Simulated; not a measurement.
A stack in vacuum: Cu-slab (2×2) on TiC(111), Ti-ended-slab (√3×√3), started at parallel, no shift (layers strained to one cell); the local minimum reached from a spacing of 2.5 Å, and another start can end elsewhere.

Calculation: PBE+D3(BJ) (plane waves to 420 eV, PAW). Scalar-relativistic, without spin–orbit coupling; the runs are not spin-polarised. Its k-point mesh 7×7×1, Fermi–Dirac width 0.05 eV. A dipole correction is on.

Q: Predict its spacing and binding.

A: gap between facing atomic planes: 2.18 Å
step of the vacuum level across the stack (top less bottom): +0.02 eV
in-plane strain of Cu-slab against the same thin slab relaxed alone: +6.6 %
interaction energy of the frozen layers: -292.6 meV/Å²
interaction energy without the D3 term at this geometry: -200.6 meV/Å²
work functions of the lower and upper faces: 4.58 and 4.60 eV
